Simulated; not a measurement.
**Effect of pressure 3 GPa on AlCr3B4**

Consider AlCr₃B₄ (space group Pmmm, No. 47; a = 2.903 Å, b = 2.918 Å, c = 8.039 Å; non-magnetic).

Now apply this change: a hydrostatic pressure of 3 GPa.

Level of theory: plane-wave PAW DFT at the PBEsol level (unnamed code 420 eV), scalar-relativistic without spin-orbit coupling. k-mesh 14×14×5 (Γ-centred); smearing 0.05 eV (Fermi–Dirac).

```csv
quantity,base,changed,shift
volume per atom,8.51 Å³,8.42 Å³,-0.09 Å³
density,5.52 g/cm³,5.58 g/cm³,+0.06 g/cm³
shortest interatomic distance,1.729 Å,1.724 Å,-0.005 Å
enthalpy H = E + PV relative to the base's energy,–,+0.16 eV/atom,–
band gap,zero,zero,–
```

Load acts through the strain it causes; cell and atoms are relaxed under it. No phonon test of stability was made. Starting moments died away, wholly or in part, for the base; another magnetic solution may exist. All final runs are without spin polarisation. An odd electron count without spin: AlCr3B4.
